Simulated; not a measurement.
GaN in the zinc blende type, held in plane at the (110) lattices named and relaxed along the normal at PBE; compressive side. Left out are strains over 5 %, unequal in-plane strains and gaps under 0.1 eV.

Methods: PBE (plane waves to 420 eV, PAW); HSE06 with spin-orbit coupling (plane waves to 420 eV, PAW). Geometries and values that name no level are of the first. Values not marked SOC have no spin–orbit coupling; PBE gaps are too small against experiment. HSE06 ran on meshes of its own (6×4×5, 5×4×5); its edges and gaps are taken over the mesh and over extra points off it, mostly where PBE has its edges.

| in-plane lattice of | in-plane strain (%) | HSE06+SOC gap (eV) |
|---|---|---|
| SiC | -3.710 | 2.90 |
| AlN | -3.200 | 2.90 |
| GaN -2 % | -2.000 | withheld |
| SiC +2 % | -1.780 | 2.86 |
| GaN -1 % | -1.000 | 2.82 |

Problem. Fit y = a + b x to the rows shown by least squares, with x the second column and y the third, and predict the withheld row.

Solution. The fit gives a = 2.798 and b = -0.0297, with a root-mean-square miss of 0.008 on the rows shown. At x = -2.000 it predicts 2.86; the run gives 2.87, a miss of -0.01.
